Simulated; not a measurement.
# Response to strain in Rh

Base system: Rh in the fcc (Cu type) structure (space group Fm-3m, No. 225; relaxed with 0.1 eV smearing).

```yaml
crystal:
  lattice:
    - [0.00000, 1.91600, 1.91600]
    - [1.91600, 0.00000, 1.91600]
    - [1.91600, 1.91600, 0.00000]
  atoms:
    - { symbol: Rh, position: [0.00000, 0.00000, 0.00000] }
```

Cartesian axes are those of the cell as printed.

Strains are applied to the cell and any free atomic positions relax; under biaxial strain the out-of-plane vector relaxes too.

Calculations: Kohn–Sham DFT with the PBE functional, run with PAW and 420 eV plane waves, spin-orbit coupling left out.

Notes on the quantities. energy relative to the base: free energy F.

| change | energy relative to the base | out-of-plane strain |
|---|---|---|
| base | 0 meV/atom | – |
| biaxial strain −2.50 %, plane normal [111], relaxed out of plane | +34 meV/atom | +1.39 % |
| biaxial strain −2.08 %, plane normal [111], relaxed out of plane | +23 meV/atom | +1.15 % |
| biaxial strain −1.67 %, plane normal [111], relaxed out of plane | +15 meV/atom | +0.92 % |
| biaxial strain −1.25 %, plane normal [111], relaxed out of plane | +8.1 meV/atom | +0.68 % |
| biaxial strain −0.42 %, plane normal [111], relaxed out of plane | +0.9 meV/atom | +0.23 % |
| biaxial strain +0.42 %, plane normal [111], relaxed out of plane | +0.9 meV/atom | -0.22 % |
| biaxial strain +0.83 %, plane normal [111], relaxed out of plane | +3.3 meV/atom | -0.44 % |
| biaxial strain +1.67 %, plane normal [111], relaxed out of plane | +13 meV/atom | -0.88 % |
| biaxial strain +2.50 %, plane normal [111], relaxed out of plane | +28 meV/atom | -1.31 % |

Whether these cells are dynamically stable was not tested. All final runs are without spin polarisation. Rh lies near a magnetic instability that expansion can trigger; it was not tested.
